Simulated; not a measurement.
```xyz
32
Lattice="-0.0003 -0.0002 7.9820 7.9912 -0.0050 -0.0003 -0.0050 7.9814 -0.0002" Properties=species:S:1:pos:R:3 pbc="T T T"
Pt     3.9715    -0.0032    -0.0019
Pt     5.9760     2.0221     0.0198
Au     5.9901    -0.0085     1.9959
Pt     0.0145    -0.0162     0.0200
Pt     2.0046     1.9863     0.0124
Pt     3.9843     3.9906    -0.0046
Pt     5.9893     5.9560    -0.0012
Pt     1.9989    -0.0048     1.9900
Pt     3.9784     2.0254     1.9827
Pt     5.9926     3.9940     1.9883
Au     3.9937    -0.0041     3.9923
Pt     5.9911     2.0522     3.9682
Au     5.9945    -0.0038     5.9860
Pt     0.0020     4.0033     0.0132
Pt     1.9928     5.9896    -0.0041
Pt     0.0124     2.0018     1.9928
Pt     1.9909     3.9910     1.9902
Pt     3.9744     5.9497     1.9796
Pt     0.0321    -0.0168     3.9712
Pt     1.9974     2.0082     3.9770
Pt     3.9839     3.9918     3.9951
Pt     6.0050     5.9275     3.9925
Pt     2.0029    -0.0126     5.9926
Pt     3.9781     2.0243     6.0004
Pt     5.9840     3.9967     5.9923
Pt     0.0116     5.9772     1.9935
Pt     0.0079     4.0012     3.9786
Pt     1.9861     5.9697     3.9952
Au     0.0015     1.9939     5.9890
Pt     1.9947     3.9959     5.9912
Pt     3.9834     5.9584     6.0004
Pt     0.0099     5.9785     5.9889
```

Calculation: PBE (plane waves to 420 eV, PAW). Spin–orbit coupling is left out. Its k-point mesh 5×5×5, Fermi–Dirac width 0.05 eV.

Q: Give the composition and order of this alloy cell, and its volume and bond lengths.

A: A 32-atom cell of (Au,Pt) started in the face-centred cubic structure, site fractions Au 0.125, Pt 0.875, short-range order 0.00 among the nearest mixed sites of the first mixed sublattice (0 is random, a negative value favours unlike neighbours), space group P1 at the end.
volume per atom: 15.91 Å³
Pt–Pt bonds (within 1.22 times the sum of covalent radii): 2.817 Å on average, from 2.773 to 2.904 (147)
Au–Pt bonds (within 1.22 times the sum of covalent radii): 2.846 Å on average, from 2.822 to 2.881 (42)
Au–Au bonds (within 1.22 times the sum of covalent radii): 2.823 Å on average, from 2.822 to 2.825 (3)
